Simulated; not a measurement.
# Bare Ir wire along [100], 13 atoms a period

Level of theory: PBE (plane waves to 420 eV, PAW). Mesh 1×1×16. No spin polarisation, so a magnetic state wasn't tested. Isolated but for its images some 11 Å away. An idealised model, cut from the bulk lattice. Symmetry and one short period hold its shape; lower forms weren't sought. Values not marked SOC lack spin–orbit coupling. Buckling under compression is shut out by symmetry and the short period.

```
Property                                                        Value
-----------------------------------------------  --------------------
period along the axis (13 atoms)                              3.916 Å
largest distance between nuclei across the axis                7.18 Å
energy over the bulk Ir                                +1529 meV/atom
PBE gap                                          none (under 0.01 eV)
work function (PBE)                                           4.30 eV
axial stiffness dF/dε                                          141 nN
```

```xyz
13
Lattice="19.0000 0.0000 0.0000 0.0000 19.0000 0.0000 0.0000 0.0000 3.9162" Properties=species:S:1:pos:R:3 pbc="T T T"
Ir     5.9095     9.5000     0.0000
Ir     7.6861     7.6861     0.0000
Ir     7.5072     9.5000     1.9581
Ir     7.6861    11.3139     0.0000
Ir     9.5000     5.9095     0.0000
Ir     9.5000     7.5072     1.9581
Ir     9.5000     9.5000     0.0000
Ir     9.5000    11.4928     1.9581
Ir     9.5000    13.0905     0.0000
Ir    11.3139     7.6861     0.0000
Ir    11.4928     9.5000     1.9581
Ir    11.3139    11.3139     0.0000
Ir    13.0905     9.5000     0.0000
```
